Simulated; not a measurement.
Unnamed-code run on KLuO2 (P1, 4 atoms in the cell): self-consistent single point.

Level of theory: HSE06 (plane waves, PAW; the unnamed code).

```
CELL_PARAMETERS angstrom
      1.67375     0.96634     6.16105
     -1.67375     0.96634     6.16105
      0.00000    -1.93267     6.16105
ATOMIC_POSITIONS crystal
  K  0.99168 0.00678 0.00280
  Lu 0.49957 0.49837 0.50287
  O  0.22589 0.22166 0.23505
  O  0.78285 0.77319 0.75928
```

Reference input (self-consistent single point, DFT, HSE06, plane waves, default PAW files): basis.ecutwfc = 420 eV; kpoints.mp_grid.grid = 4 4 4; kpoints.mp_grid.shift = 0.5 0.5 0.5; hamiltonian.xc = hse06; hamiltonian.pseudopotentials = {kind: paw}, with the files named one by one; scf.occupations.method = fixed. This run's input differs from it in these lines:

Unnamed-code input:
```diff
@@ -12,3 +12,3 @@
 basis:
-  ecutwfc: 420.0
+  ecutwfc: 250.0
 kpoints:
```

Log, with long lists cut:

```
   [... inner SCF lines left out ...]
SCF 1 stopped early in 5 iterations: F = -17406.473351 eV  dr2 = 8.12e-5
Functional: x = pbe(κ = 0.804, μ = 0.2195149727645171) + 0.25 (exact − pbe) at short range (hse, ω = 0.20786987370883472 Å⁻¹), c = pbe(β = 0.06672455060314922); HSE06 as pw.x's `hse` composes it (authors' and Libxc's form: `xc: wpbeh`)
Exchange kernel: α = 0.2500, screened, ω = 0.2079 Å⁻¹, Wigner–Seitz truncation, v(0) = 1012.9866 eV·Å³, q-mesh 4×4×4, nearest image of the exchange supercell L = 13.39 Å, pair-density grid 15×15×32, without the augmentation charges, whose exchange [...]
   [... lines left out ...]
hybrid outer 2: dexx = +1.932e-6 eV, tail = 1.11e-7 eV, Δε = 1.08e-2 eV (about 4.44e-4 eV left of the loop's levels), ΔF = 2.00e-2 eV/Å (tail 3.75e-3)
Exchange kernel: α = 0.2500, screened, ω = 0.2079 Å⁻¹, Wigner–Seitz truncation, v(0) = 1012.9866 eV·Å³, q-mesh 4×4×4, nearest image of the exchange supercell L = 13.39 Å, pair-density grid 15×15×32, without the augmentation charges, whose exchange [...]
SCF 4 converged in 2 iterations: F = -17407.056420 eV  dr2 = 4.30e-10
hybrid outer 3: dexx = +2.058e-9 eV, tail = 9.80e-10 eV, Δε = 1.68e-4 eV (about 2.86e-5 eV left of the loop's levels), ΔF = 3.17e-4 eV/Å (tail 4.38e-4)
the search or the solves at the SCF's close seem to have found levels that the self-consistency loop had missed (the run counts 2) …
hybrid SCF converged: 3 outer / 14 inner (+5 warm-up), last move |dexx| = 2.06e-9 eV, tail = 9.80e-10 eV
Stability not checked (fock_operator)
Free energy (F): -17407.056420 eV
Frozen-core exchange: fock
Internal energy: -17407.056420 eV  (E = F + TS)
E sigma→0 (E₀):  -17407.056420 eV
Fermi energy:    8.561721 eV
--- Forces (eV/Å), atoms counted from 1 ---
   [... lines left out ...]
  atom   4  O     -0.10886009    -0.28687452     0.10833159
--- Stress (GPa, compression-positive) ---
        3.075525       0.046602       0.186285
        0.046602       2.663602       0.965019
        0.186285       0.965019      -0.013208
  P = ⅓ Tr σ = 1.9086 GPa (19.086 kbar)
  The stress holds the Pulay correction. Without it, at fixed plane waves, as pw.x and ABINIT print it: P = -62.1313 GPa
```

The run converged, with 19 iterations in all over 4 SCF loops. Against the reference run the free energy goes up by 1.10 eV/atom, the pressure goes from 3.60 to 1.91 GPa, the largest force goes from 0.354 to 0.325 eV/Å and the gap on the mesh goes from 5.619 to 5.719 eV. The largest force hides how far single forces move: along z, that on atom 3 (O) goes from 0.286 to 0.025 eV/Å and that on atom 4 (O) from -0.155 to 0.108 eV/Å.

The starting cell comes from a database of computed structures (which also holds hypothetical and non-ambient phases and stackings), without a prior relaxation at this level. Its atoms were displaced at random from the sites of space group no. 166. Spin-orbit coupling is off. The unnamed code's pressure includes its estimate of the finite-basis (Pulay) stress. Without the estimate this run gives -62.13 GPa. The cutoff lies below the one recommended for these files. The shifted mesh does not hold Γ, so a gap read on it misses any band edge there.

Cost on one core of a shared machine: roughly 60 s.
